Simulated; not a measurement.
Cells marked so need not be the phases stable at ambient conditions, and some may be hypothetical.

The gap is the functional's own. No spin-orbit coupling. Mid-gap values are interpolated on the energy grid.

A. HfSiO₄ (I4_1/amd, not sure to be the ambient phase, 12 atoms a cell, 10.7 Å³ an atom, 2 GPa at this level), along the normal of (110)
B. AlN (P6_3/mmc, not sure to be the ambient phase, 4 atoms a cell, 9.9 Å³ an atom, -5 GPa at this level), along the normal of (001)
C. HfO2 (P4_2/mnm, rutile, not sure to be the ambient phase, 6 atoms a cell, 12.4 Å³ an atom, 4 GPa at this level), along the normal of (100)
D. CdTe (F-43m, zinc blende, 2 atoms a cell, 35.4 Å³ an atom), along the normal of (001)
E. LiF (P6_3mc, wurtzite, not sure to be the ambient phase, 4 atoms a cell, 9.8 Å³ an atom), along the normal of (001)

Q: Rank these by mid-gap decay constant of the slowest evanescent state (lowest first), as the program with r2SCAN gives it.

A: D (0.08 1/Å), B (0.27 1/Å), C (0.41 1/Å), A (0.46 1/Å), E (0.72 1/Å)
